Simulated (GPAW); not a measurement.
Worked example: self-consistent single point of Au (Fm-3m, 1 atom in the cell) in GPAW.

Level of theory: PBEsol, GPAW PAW datasets PBEsol (made by gpaw-setup) (plane waves; GPAW).

```xyz
1
Lattice="0.0000 2.0339 2.0339 2.0339 0.0000 2.0339 2.0339 2.0339 0.0000" Properties=species:S:1:pos:R:3 pbc="T T T"
Au     0.0000     0.0000     0.0000
```

Reference input (self-consistent single point, DFT PBEsol, plane waves, GPAW PAW datasets PBEsol (made by gpaw-setup)): mode = pw; ecut = 600 eV; xc = PBEsol; kpts = 12 12 12; mesh shift (steps) = 0 0 0; occupations.name = fermi-dirac; occupations.width = 0.1 eV; nbands = -7; convergence.forces = 0.001 eV/Å; symmetry.symmorphic = false; symmetry.tolerance = 0.0005; maxiter = 150. This run's input differs from it in these lines:

```diff
@@ -13,4 +13,4 @@
             xc='PBEsol',
-            kpts={'size': (12, 12, 12), 'gamma': True},
-            occupations={'name': 'fermi-dirac', 'width': 0.1},
+            kpts=(9, 9, 9),
+            occupations={'name': 'improved-tetrahedron-method'},
             nbands=-7,
```

The program printed (abridged):

```
     iter     time        total  log10-change:
                         energy   eigst   dens  force
iter:   1 --:--:--    -4.163374
iter:   2 --:--:--    -4.099846   -2.25  -1.30
iter:   3 --:--:--    -3.854042   -1.86  -1.33
iter:   4 --:--:--    -3.839674   -3.75  -2.01
iter:   5 --:--:--    -3.832534   -3.13  -2.08
iter:   6 --:--:--    -3.832453   -4.53  -3.01
iter:   7 --:--:--    -3.832464c  -5.64  -3.15
iter:   8 --:--:--    -3.832369c  -5.45  -3.12
iter:   9 --:--:--    -3.832373c  -6.43  -3.61
iter:  10 --:--:--    -3.832373c  -9.07c -3.79
iter:  11 --:--:--    -3.832365c  -6.07  -3.79
iter:  12 --:--:--    -3.832372c  -5.85  -3.40
iter:  13 --:--:--    -3.832372c  -7.86c -4.29c
iter:  14 --:--:--    -3.832369c  -6.83  -4.32c
iter:  15 --:--:--    -3.832372c  -6.88  -3.80
iter:  16 --:--:--    -3.832372c  -8.55c -4.69c -22.97c
Converged after 16 iterations.

Dipole moment: (-0.000000, -0.000000, -0.000000) |e|*Ang

Energy contributions relative to reference atoms: (reference = -516455.655722)

Kinetic:         -8.134512
Potential:       +6.807863
External:        +0.000000
XC:              -2.659206
Entropy (-ST):   +0.000000
Local:           +0.153484
SIC:             +0.000000
--------------------------
Free energy:     -3.832372
Extrapolated:    -3.832372

Showing only first 2 kpts
 Kpt  Band  Eigenvalues  Occupancy
  0     3      5.23731    2.00000
  0     4      6.79659    2.00000
  0     5      6.79659    2.00000
  0     6     25.80741    0.00000

  1     3      5.50195    2.00000
  1     4      6.48923    2.00000
  1     5      6.92607    2.00000
  1     6     26.39728    0.00000

Fermi level: 10.10334

No gap
No difference between direct/indirect transitions
Energy (eV): -3.832372

Forces in eV/Ang:
  0 Au    0.00000    0.00000   -0.00000

Stress tensor:
    -0.030713    -0.000000    -0.000000
    -0.000000    -0.030713    -0.000000
    -0.000000    -0.000000    -0.030713
Stress (GPa, Voigt): [-4.9208 -4.9208 -4.9208 -0.     -0.     -0.    ]
```

The run converged in 16 iterations. GPAW prints stress with tension positive. Against the reference run the free energy drops by 7.7 meV/atom and the pressure goes from 5.07 to 4.92 GPa.

The starting cell has typed, rounded lattice constants, without a prior relaxation at this level. Its lattice was rescaled by up to half a per cent. With a pressure of about 5 GPa the cell is away from its equilibrium volume at this level.
